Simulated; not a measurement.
The starting structures come from a database of crystals and need not be the phases stable at ambient conditions.

 Where the default PAW files enter, the runs use the earlier of the program's two default sets.

Input:

```
LiTaO3
1.0
    4.92779     0.00000     0.00000
    0.00000     6.41438     0.00000
    0.00000     0.00000     8.54838
Li Ta O
4 4 12
Cartesian
  0.00000   3.20719   0.00000
  2.46389   0.00000   0.00000
  2.46389   0.00000   4.27419
  0.00000   3.20719   4.27419
  2.65012   2.00661   2.13709
  2.27767   4.40777   6.41128
  0.18622   1.20058   6.41128
  4.74157   5.21380   2.13709
  3.38993   0.21847   2.13709
  1.53786   6.19591   6.41128
  0.92603   2.98872   6.41128
  4.00176   3.42566   2.13709
  0.89671   5.24664   0.68789
  4.03108   1.16774   7.86049
  3.36060   4.37493   7.86049
  1.56719   2.03945   0.68789
  1.56719   2.03945   3.58630
  3.36060   4.37493   4.96208
  4.03108   1.16774   4.96208
  0.89671   5.24664   3.58630
```

Space group of this cell: Pnma. The cell is taken as given; by PBEsol its mean pressure is -5.3 GPa.

All values below come from PBEsol (plane waves, PAW).

The current runs along the normal of the first two printed vectors; no spin-orbit coupling. Scaled by the factor s: the length along the current (ions clamped). Meshes 6×6×4 and 6×6 across the current in all rows.

```json
[
 {"s": "0.97", "mean pressure (GPa)": "-0.2", "band gap (eV)": "?"},
 {"s": "1.00", "mean pressure (GPa)": "-5.3", "band gap (eV)": "3.48"},
 {"s": "1.03", "mean pressure (GPa)": "-9.5", "band gap (eV)": "3.29"}
]
```

Question: Take the slope of the band gap against ln s from the two given rows, extrapolate to s = 0.97, and say what the run there gives.

Answer: Slope = (3.29 − 3.48) / ln 1.03 = -6.43 eV. The line gives 3.48 + (-6.43) × ln 0.97 = 3.68 eV. The run gives 3.64 eV, 0.04 eV under the line, 18 % of the predicted step.
